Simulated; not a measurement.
Consider W in the bcc (W type) structure (space group Im-3m, No. 229; a = 3.169 Å; relaxed with 0.1 eV smearing). Axes: x, y, z lie along the cube axes.

Calculations: r2SCAN/PAW, spin-orbit coupling left out, earlier PAW set.

Base values:

* **Pressure**: 0.0 GPa
* **Shortest interatomic distance**: 5.187 bohr
* **Band gap**: zero

It is then changed as follows: uniaxial strain ε_yy = +5.82 %, all other strain components held at zero, atoms relaxed at fixed cell.

Task: What happens to the pressure?

Result: The pressure (mean of the normal stresses, compression positive) goes from zero to -15.7 GPa.

Task: Predict the new energy relative to the base.

Result: The energy rises by 81 meV/atom.

Task: Predict the new shortest interatomic distance.

Result: The shortest interatomic distance increases by 0.1025 bohr, from 5.187 bohr to 5.289 bohr.

Task: How does this affect the band gap?

Result: The band gap stays zero.

Whether these cells are dynamically stable was not tested. The final runs are not spin-polarised.
